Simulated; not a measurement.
A run: MoS2 with a change (S → Se); plane-wave PAW DFT at the r2SCAN+rVV10 level (500 eV), without spin-orbit coupling.

Input:

Input:
```yaml
crystal:
  lattice:
    - [3.3054155479, 0, 0]
    - [-1.652707774, 2.8625738345, 0]
    - [0, 0, 13.0913040893]
  atoms:
    - { symbol: Mo, position: [0.3333333333, 0.6666666667, 0.25] }
    - { symbol: Mo, position: [0.6666666667, 0.3333333333, 0.75] }
    - { symbol: Se, position: [0.3333333333, 0.6666666667, 0.6234010185] }
    - { symbol: Se, position: [0.6666666667, 0.3333333333, 0.1234010185] }
    - { symbol: Se, position: [0.6666666667, 0.3333333333, 0.3765989815] }
    - { symbol: Se, position: [0.3333333333, 0.6666666667, 0.8765989815] }
basis: { ecutwfc: 500, ecutrho_ratio: 4, xc_grid: 4, fft_grid_basis: typed }
kpoints: { mp_grid: { grid: [11, 11, 3] } }
hamiltonian:
  xc: r2scan
  dispersion: rvv10
  pseudopotentials: { kind: paw }
scf: { occupations: { method: fermi_dirac, width: 0.05 }, convergence: { dr2_threshold: 0.0000000006 } }
output: { forces: true, stress: true }
checkpoint: { write: state.ck, write_every: 1000 }
```

Output (explanatory and most iteration lines left out):

```
Pseudopotential: Mo, paw, valence charge 14
Pseudopotential: Se, paw, valence charge 16
Crystal: 6 atoms, lattice volume = 123.870 Å³
Basis set: ecut = 500 eV, 3119 PW (Γ), exchange–correlation on 100×100×384 points (64 copies of the dense FFT grid, shifted against one another)
Bands: 52, of which v1, the nominal top of the filled ones, is band 46 counted from 1 (45 counted from 0)
Symmetry: 24 space group operations
Space group: P63/mmc (ITA 194), of the structure as read, at distance tolerance 5.0e-5 Å
k-points: 32 of 363
Functional: x = r2scan, c = r2scan + rvv10(b = 11.95, C = 0.0093); τ floored in thin density (d = 2e-4 eV/Å³)
SCF iter   1: F=—  HF=-31844.066771 eV  |F-HF|=—  |Δ(HF+E_count)|=         —  Δρ=1.32e-2  dr2=4.98e-1  dr2_τ=6.99e-2  ethr=1.77e-3  ⟨swp⟩=5.8  Hψ=5754  notcnv=0
SCF iter   2: F=—  HF=-31844.092700 eV  |F-HF|=—  |Δ(HF+E_count)|=   2.59e-2  Δρ=5.15e-3  dr2=2.99e-2  dr2_τ=2.26e-2  ethr=5.42e-4  ⟨swp⟩=2.3  Hψ=2649  notcnv=0  defer=8
SCF 1 converged in 9 iterations: F = -31844.101568 eV  dr2 = 2.55e-10
SCF converged after 9 iterations
Free energy (F): -31844.101568 eV
Internal energy: -31844.101567 eV  (E = F + TS)
E sigma→0 (E₀):  -31844.101568 eV
Entropy (-TS):   -0.000001 eV (-0.000 meV/atom)
Fermi energy:    12.308773 eV
--- Forces (eV/Å), atoms counted from 1 ---
  atom   1  Mo     0.00000000     0.00000000     0.00000000
  atom   2  Mo    -0.00000000     0.00000000     0.00000000
  atom   3  Se    -0.00000000     0.00000000     0.00021181
  atom   4  Se     0.00000000    -0.00000000     0.00021181
  atom   5  Se     0.00000000    -0.00000000    -0.00021181
  atom   6  Se    -0.00000000     0.00000000    -0.00021181
--- Stress (GPa, compression-positive) ---
       -0.001808       0.000000       0.000000
        0.000000      -0.001808       0.000000
        0.000000       0.000000       0.004046
  P = ⅓ Tr σ = 0.0001 GPa (0.001 kbar)
```

Whether these cells are dynamically stable was not tested. The cell was made from MoS2 by this change: S → Se.
